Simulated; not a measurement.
# LaOF (P4/nmm, No. 129, 6 atoms in the cell; start mp-7100)

The numbers are results of PBE (plane waves, PAW), not measurements.

Numerical settings: plane-wave cutoff 520 eV, scalar-relativistic PAW data made under PBE.

Cell (relaxed at this level):

```
LaFO
1.0
    4.09512     0.00000     0.00000
    0.00000     4.09512     0.00000
    0.00000     0.00000     5.86371
La O F
2 2 2
Cartesian
  2.04756   0.00000   4.18765
  0.00000   2.04756   1.67606
  0.00000   0.00000   2.93186
  2.04756   2.04756   2.93186
  2.04756   2.04756   0.00000
  0.00000   0.00000   0.00000
```

| Item | Result |
|---|---|
| bulk modulus B0 | 104 GPa |

Note: the bulk modulus is −V dP/dV from two relaxed cells at ±2 % in volume; the relaxation could not lower the start's symmetry, so the cell can be a saddle point above a distorted one.

Spin–orbit coupling is not included.

Computed values are for the static lattice.

It cost around 40 core-seconds (rough) of CPU time.

A start named mp-… is a Materials Project structure, which need not be a measured phase.
